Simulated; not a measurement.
# Sn: response to strain

Start from Sn (space group I4_1/amd, No. 141; a = 5.949 Å, c = 3.214 Å; relaxed with 0.1 eV smearing). Axes: x, y, z lie along a, b, c of the conventional cell.

Strains are applied to the cell and any free atomic positions relax; under biaxial strain the out-of-plane vector relaxes too.

Method: PBE, PAW, cutoff 420 eV, no SOC.

Candidates:
(a) biaxial strain +0.74 %, plane normal [001], relaxed out of plane
(b) biaxial strain −3.41 %, plane normal [001], relaxed out of plane
(c) biaxial strain −2.06 %, plane normal [001], relaxed out of plane
(d) biaxial strain −1.09 %, plane normal [001], relaxed out of plane

Notes on the quantities. energy relative to the base: free energy F.

Order them by energy relative to the base, lowest first.

(a) biaxial strain +0.74 %, plane normal [001], relaxed out of plane (+0.9 meV/atom), (d) biaxial strain −1.09 %, plane normal [001], relaxed out of plane (+2.0 meV/atom), (c) biaxial strain −2.06 %, plane normal [001], relaxed out of plane (+7.2 meV/atom), (b) biaxial strain −3.41 %, plane normal [001], relaxed out of plane (+20 meV/atom)

A biaxial case was relaxed in a doubled cell and then solved in the primitive one. No phonon test of stability was made.
